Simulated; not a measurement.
The reference is BN in the h-BN type structure (space group P6_3/mmc, No. 194; layered, stacked along the Cartesian z axis).

```
CELL_PARAMETERS angstrom
      2.50644     0.00000     0.00000
     -1.25322     2.17064     0.00000
      0.00000     0.00000     6.61469
ATOMIC_POSITIONS crystal
  B  0.33333 0.66667 0.25000
  B  0.66667 0.33333 0.75000
  N  0.33333 0.66667 0.75000
  N  0.66667 0.33333 0.25000
```

Cartesian axes are those of the cell as printed.

Calculations: PBE-D3(BJ), no spin-orbit coupling.

Base values:

The shortest interatomic distance comes out as 1.447 Å and the band gap is 4.24 eV.

Modification: the symmetric strain tensor [0.0044 -0.0015 0.0060; -0.0015 0.0073 -0.0030; 0.0060 -0.0030 -0.0227], atoms relaxed at fixed cell.

Task: How does this affect the shortest interatomic distance?

Result: The shortest interatomic distance goes up by 0.007 Å to 1.454 Å.

Task: What happens to the band gap?

Result: The band gap decreases by 0.09 eV to 4.15 eV.

Task: What happens to the stress?

Result: The stress (xx, yy, zz, yz, xz, xy; compression positive) comes out as (-5.34, -7.30, 0.77, 0.07, -0.11, 0.99) GPa.

Semilocal Kohn–Sham gaps tend to fall short of experiment. Stability against distortions was not tested.
